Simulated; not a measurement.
## Al under a change: 4 layers

The reference is Al in the fcc (Cu type) structure (space group Fm-3m, No. 225; a = 4.040 Å). Axes: x, y, z lie along the cube axes.

Perturbation: a free-standing slab of 4 layers (4 atoms, 1 a layer) is cut normal to [111], with 15 Å of vacuum and the in-plane cell held at bulk.

The values are results of PBE (PAW; 420 eV plane waves; no spin-orbit coupling), earlier PAW set, not measurements. k-mesh 19×19×1 (Γ-centred); smearing 0.05 eV (Fermi–Dirac), for the changed cell.

```tsv
quantity	base	changed	shift
layer's space group (with vacuum)	–	P-3m1 (No. 164)	–
shortest interatomic distance	2.857 Å	2.850 Å	-0.007 Å
band gap	zero	zero	–
excess energy per area of both faces (slab less bulk energy over the cell's area: twice a surface energy) (uncertain by up to 0.09 J/m²)	–	1.7 J/m²	–
thickness between the outermost nuclei	–	7.05 Å	–
change of the spacing d12 from its bulk value of 2.332 Å	–	+1.4 %	–
change of the spacing d23 from its bulk value of 2.332 Å	–	-0.3 %	–
```

Final structure:

```
CELL_PARAMETERS angstrom
      2.85670     0.00000     0.00000
      1.42835     2.47398     0.00000
      0.00000     0.00000    21.99747
ATOMIC_POSITIONS crystal
  Al 0.33333 0.83333 0.33969
  Al 0.00000 0.50000 0.44717
  Al 0.66667 0.16667 0.55283
  Al 0.33333 0.83333 0.66031
```

Slab and bulk use different k-meshes, which limits the precision of the excess energy. Stability against distortions was not tested.
